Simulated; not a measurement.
Base system: Li2Se in the anti-fluorite structure (space group Fm-3m, No. 225; a = 5.945 Å). Axes: x, y, z lie along the cube axes.

The values are results of PBEsol (plane waves to 420 eV, PAW, no SOC), not measurements.

It is then changed as follows: every lattice vector is shortened by 2.50 %; the atoms relax in the strained cell.

Question: Predict the stress tensor and what it implies for the stiffness.

Answer: Stress of the strained cell less that of the base (GPa, compression positive):
```
   3.09    0.00    0.00
   0.00    3.09    0.00
   0.00    0.00    3.09
```

Then B = −ΔP/(ΔV/V₀) with ΔV/V₀ = -0.0731 gives secant stiffness values (nonlinear terms included at this strain): B ≈ 42 GPa.

As a check, the harmonic strain energy −½ V₀ Δσ:ε is 13 meV/atom; the computed energy rise is 12 meV/atom.

No phonon test of stability was made.

The program is a first-principles code.
